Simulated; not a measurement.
# Several settings converged on TaBeB (P-6m2, 3 atoms in the cell)

```
TaBeB
1.0
    3.24015     0.00000     0.00000
   -1.62007     2.80605     0.00000
    0.00000     0.00000     3.23636
Ta Be B
1 1 1
Cartesian
  0.00000   0.00000   0.00000
  0.00000   1.87070   1.61818
  1.62008   0.93535   1.61818
```

Base method: LDA (PW92), default PAW files made with PBE (plane waves).

Base settings: basis.ecutwfc = 30.9 Ry; kpoints.mp_grid.grid = 12 12 10; hamiltonian.xc = lda; hamiltonian.pseudopotentials = {kind: paw} (the program's default PAW files); scf.occupations.method = fermi_dirac; scf.occupations.width = 0.0073 Ry.

Core times come from one kind of shared machine, to one figure; runs under 30 s give none.

**Zone-centre phonons against the cutoff**

In this ladder: phonons.method = dfpt.

The mesh stays at the base's, so the ladder's end is converged at best in this setting alone.

Frequencies are those of the unrelaxed cell, without the LO-TO term of polar crystals.

Only quantities that move along the ladder and can be compared are tabulated.

| basis.ecutwfc | highest zone-centre frequency (cm⁻¹) | lowest optical frequency (cm⁻¹) | core time / last (rough) |
|---|---|---|---|
| 15.4 Ry | 861.9 | 360.2 | – |
| 18.4 Ry | 837.6 | 407.3 | – |
| 21.7 Ry | 830.8 | 412.9 | 0.3 |
| 26.1 Ry | 832.8 | 408.6 | 0.4 |
| 30.9 Ry | 833.5 | 408.0 | 0.5 |
| 37.1 Ry | 833.5 | 408.1 | 0.6 |
| 46.3 Ry | 833.6 | 408.1 | 1 |

Coarsest basis.ecutwfc that holds the highest zone-centre frequency within 1 cm⁻¹ of the last step, with all finer ones: 26.1 Ry, at about 0.4 of the last step's time; the step before is off by 2.8 cm⁻¹.

Coarsest basis.ecutwfc that holds the lowest optical frequency within 2 cm⁻¹ of the last step, with all finer ones: 26.1 Ry, at about 0.4 of the last step's time; the step before is off by 4.8 cm⁻¹.

**The force threshold of a relaxation**

On TaBeB (P3m1, 3 atoms in the cell): one atom moved by 0.15 angstrom.

In this ladder: relax = atoms.

The mesh stays at the base's, so the ladder's end is converged at best in this setting alone.

Only quantities that move along the ladder and can be compared are tabulated.

| relax.f_tol | free energy less the last step's (meV/atom) | largest force left (eV/Å) | relaxation steps |
|---|---|---|---|
| 0.2 eV/Å | 1.21 | 0.1843 | 3 |
| 0.1 eV/Å | 0.00 | 0.0030 | 3 |
| 0.05 eV/Å | 0.00 | 0.0030 | 3 |
| 0.03 eV/Å | 0.00 | 0.0030 | 4 |
| 0.02 eV/Å | 0.00 | 0.0030 | 4 |
| 0.01 eV/Å | 0.00 | 0.0030 | 4 |
| 0.005 eV/Å | 0.00 | 0.0029 | 4 |
| 0.002 eV/Å | 0.00 | 0.0001 | 5 |
| 0.001 eV/Å | 0.00 | 0.0000 | 5 |

Coarsest relax.f_tol that holds the largest force left within 0.005 eV/Å of the last step, with all finer ones: 0.1 eV/Å; the step before is off by 0.18 eV/Å.

Coarsest relax.f_tol that holds the free energy within 0.05 meV/atom of the last step, with all finer ones: 0.1 eV/Å; the step before is off by 1.2 meV/atom.

**The q mesh of the phonons**

In this ladder: kpoints.mp_grid.grid = 12 12 12; phonons.method = dfpt.

Only quantities that move along the ladder and can be compared are tabulated.

Thermal sums run over frequencies interpolated from this q mesh.

| phonons.qmesh | zero-point energy (meV/atom) | vibrational free energy at 300 K (meV/atom) | core time / last (rough) |
|---|---|---|---|
| 1 1 1 | 83.09 | 60.11 | 0.09 |
| 2 2 2 | 88.47 | 68.59 | 0.4 |
| 3 3 3 | 88.49 | 68.48 | 1 |

Coarsest phonons.qmesh that holds the vibrational free energy at 300 K within 0.5 meV/atom of the last step, with all finer ones: 2 2 2, at about 0.4 of the last step's time; the step before is off by 8.4 meV/atom.

Coarsest phonons.qmesh that holds the zero-point energy within 0.2 meV/atom of the last step, with all finer ones: 2 2 2, at about 0.4 of the last step's time; the step before is off by 5.4 meV/atom.

On the base run: the starting cell comes from a database of computed structures (which also holds hypothetical and non-ambient phases and stackings), without a prior relaxation at this level. Its lattice was rescaled by up to half a per cent. Spin polarisation is off. In the base run, with a pressure of about -7 GPa the cell is away from its equilibrium volume at this level.

Keys are those of the program.
